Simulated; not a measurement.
The reference is CdGeAs₂ in the chalcopyrite structure (space group I-42d, No. 122; a = 6.0477 Å, c = 11.4884 Å). Axes: x, y, z lie along a, b, c of the conventional cell.

The values are results of Kohn–Sham DFT with the PBE functional, run with PAW and 420 eV plane waves, spin-orbit coupling left out, not measurements.

Perturbation: a pure shear with ε_xz = ε_zx = 0.0120; the atoms relax in the strained cell.

Q: What does the calculation give for the largest internal atomic displacement after the change?

A: The largest internal atomic displacement amounts to 0.019 Å.

Q: What does the calculation give for the energy relative to the base after the change?

A: The energy goes up by 1.7 meV/atom.

Q: What happens to the stress?

A: The stress (xx, yy, zz, yz, xz, xy; compression positive) amounts to (0.00, -0.01, 0.01, 0.00, -0.87, 0.00) GPa.

Stability against distortions was not tested.
